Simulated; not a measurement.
A computed series for Co: pressure series

Start from Co (space group Fd-3m, No. 227; a = 6.409 Å; ferromagnetic; a cell from a computed database, its experimental status unchecked).

Cell and atoms are relaxed at each pressure.

Calculations: Kohn–Sham DFT with the PBEsol functional, run with PAW and 420 eV plane waves, without spin-orbit coupling.

| P (GPa) | V (Å³/atom) |
|---|---|
| -1.99 | 11.073 |
| -0.99 | 11.020 |
| 0.30 | 10.954 |
| 0.70 | 10.934 |
| 1.50 | 10.895 |
| 3.00 | 10.824 |
| 5.00 | 10.733 |
| 7.50 | 10.626 |
| 10.00 | 10.525 |

A third-order Birch–Murnaghan fit to these points gives V₀ = 10.97 Å³/atom, B₀ = 217 GPa and B₀′ = 5.3. At pressure 10 GPa the volume is 95.9 % of V₀.

The magnetic state is the one reached from the starting moments; the real material's order can differ, and small cells can't hold many antiferromagnetic ones. Load acts through the strain it causes; cell and atoms are relaxed under it. Whether these cells are dynamically stable was not tested. No other phases were tried under pressure. This is not the structure that Co has at room temperature and ambient pressure.
